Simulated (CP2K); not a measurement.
Band structure of CdI2 (P-3m1, 9 atoms in the cell).

```yaml
crystal:
  lattice:
    - [4.37533, 0.00000, 0.00000]
    - [-2.18767, 3.78915, 0.00000]
    - [0.00000, 0.00000, 22.28816]
  atoms:
    - { symbol: Cd, position: [0.66667, 0.33333, 0.33312] }
    - { symbol: Cd, position: [0.33333, 0.66667, 0.66688] }
    - { symbol: Cd, position: [0.00000, 0.00000, 0.00000] }
    - { symbol: I, position: [0.33333, 0.66667, 0.07887] }
    - { symbol: I, position: [0.66667, 0.33333, 0.92113] }
    - { symbol: I, position: [0.33333, 0.66667, 0.41170] }
    - { symbol: I, position: [0.66667, 0.33333, 0.58830] }
    - { symbol: I, position: [0.00000, 0.00000, 0.25440] }
    - { symbol: I, position: [0.00000, 0.00000, 0.74560] }
```

Computed with PBE, GPW, DZVP-MOLOPT-SR-GTH basis, GTH-PBE potentials (GTH_POTENTIALS) (CP2K).

Settings: CUTOFF = 500 Ry; REL_CUTOFF = 50 Ry; KPOINTS/SCHEME = MONKHORST-PACK 5 5 1; XC_FUNCTIONAL = PBE; Cd/BASIS_SET = DZVP-MOLOPT-SR-GTH-q12; Cd/POTENTIAL = GTH-PBE-q12; I/BASIS_SET = DZVP-MOLOPT-SR-GTH-q7; I/POTENTIAL = GTH-PBE-q7; METHOD = GPW; EPS_DEFAULT = 1e-10; EXTRAPOLATION = USE_GUESS; NGRIDS = 5; SCF_GUESS = ATOMIC; EPS_SCF = 1e-06.

The starting cell comes from a database of computed structures (which also holds hypothetical and non-ambient phases and stackings), without a prior relaxation at this level. Its lattice was rescaled by a random factor within 2.5 % of one. Spin-orbit coupling is off. Values carry the incompleteness of an atom-centred basis.

**Question.** Predict the gap along the standard path and the places of the band edges.

**Answer.** The gap along the path is 2.31 eV, from a point between Γ and M to M; the smallest direct gap on it is 2.39 eV. Another conduction valley lies within 0.1 eV, so the order of the valleys is not sure.

Levels in eV from the top of the valence band on the SCF mesh, bands 36 to 40:
```json
[
 {"point": "Γ", "36": "-0.02", "37": "-0.02", "38": "-0.02", "39": "-0.02", "40": "2.37"},
 {"point": "M", "36": "-0.23", "37": "-0.23", "38": "-0.22", "39": "-0.13", "40": "2.32"},
 {"point": "K", "36": "-0.54", "37": "-0.44", "38": "-0.38", "39": "-0.38", "40": "3.03"},
 {"point": "A", "36": "-0.05", "37": "-0.05", "38": "-0.01", "39": "-0.01", "40": "2.60"},
 {"point": "L", "36": "-0.26", "37": "-0.26", "38": "-0.16", "39": "-0.16", "40": "2.35"},
 {"point": "H", "36": "-0.52", "37": "-0.46", "38": "-0.39", "39": "-0.39", "40": "3.03"}
]
```

Higher empty bands are left out: an atom-centred basis made for the valence describes them poorly.
